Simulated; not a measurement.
SiC (zinc blende; 3C polytype), cell Si32C32, begun in the crystal structure, held near 2 GPa [in the run: it stayed crystalline; mean temperature 287 K (target 300 K)]; MD at a mean temperature of 287 K and a mean pressure of 1.8 GPa, 2.0 ps sampled (in preparation the cell's shape was held), k-points: Γ only, no spin polarisation or spin-orbit coupling.

Prepared at the same level. Nuclei are classical, so zero-point motion is missing. On the run's last frame a denser k-mesh moved the forces by 0.033 eV/Å rms, the static pressure by -0.24 GPa and the free energy by -64 meV/atom, which is about how far such values are converged. Warnings of the run: stress scf threshold loose, symmetry auto disabled.

Task: What is the computed first peak of g(C-C); first peak of g(C-Si); coordination of Si (bonds up to C-Si 2.62 Å); Kohn-Sham gap at the supercell's Γ point, along the run (unnamed code with PBE)?

Result: 
- first peak of g(C-C): 3.10 Å, height 15.1
- first peak of g(C-Si): 1.90 Å, height 17.0
- coordination of Si (bonds up to C-Si 2.62 Å): 4.00 (4-fold 100 %)
- Kohn-Sham gap at the supercell's Γ point, along the run: mean 1.16 eV, spread 0.02, from 1.07 to 1.22 eV
